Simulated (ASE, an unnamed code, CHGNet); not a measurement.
# Formation enthalpy of CsCl-type NiAl: levels of theory against measurement

Reference value: -0.640 ± 0.01 eV/atom (measured, 298 K, copied from a table, unchecked, no zero-point or thermal correction; as tabulated in Wang et al. (2021), doi:10.1038/s41598-021-94550-5).

```
level (code)           value (eV/atom)  difference (eV/atom)
---------------------  ---------------  --------------------
EMT (ASE)                        0.348                +0.988
CHGNet 0.3.0                    -0.705                -0.065
LDA (unnamed code)                    -0.703                -0.063
PBE (unnamed code)                    -0.654                -0.014
PBE-D3(BJ) (unnamed code)             -0.692                -0.052
r²SCAN (unnamed code)                 -0.676                -0.036
r²SCAN-D4 (unnamed code)              -0.687                -0.047
r²SCAN+rVV10 (unnamed code)           -0.670                -0.030
HSE06-D3(BJ) (unnamed code)           -0.791                -0.151
```

Once the reference is moved by up to 0.100 eV/atom (a margin picked here for doubts on the reference and the settings, and for temperature and zero-point motion) and values within 0.010 eV/atom count as equal, the nearest can be PBE (-0.014 eV/atom), r²SCAN+rVV10 (-0.030 eV/atom), r²SCAN (-0.036 eV/atom), r²SCAN-D4 (-0.047 eV/atom), PBE-D3(BJ) (-0.052 eV/atom), LDA (-0.063 eV/atom) or CHGNet 0.3.0 (-0.065 eV/atom). Farthest off among them: EMT (+0.988 eV/atom).

The reference isn't brought to a static lattice, while the calculations are for one, so the differences are not the levels' errors alone.  HSE06-D3(BJ): the run has no spin polarisation, so it can have missed a magnetic state. Each level is taken at its own relaxed cell. Cutoffs and k meshes differ between the levels. The unnamed code's density-functional and Hartree–Fock values are scalar-relativistic unless marked +SOC, with PAW data made under PBE.

Empirical potentials (EMT) are fitted to chosen data: where that held the value shown, agreement is built in, and what lay outside the fit can be far off. Machine-learned potentials (CHGNet 0.3.0) are trained on DFT data: a solid inside that data is no test of them.

Differences are worked out from the printed values.

The unnamed code is a quantum-chemistry and plane-wave program.
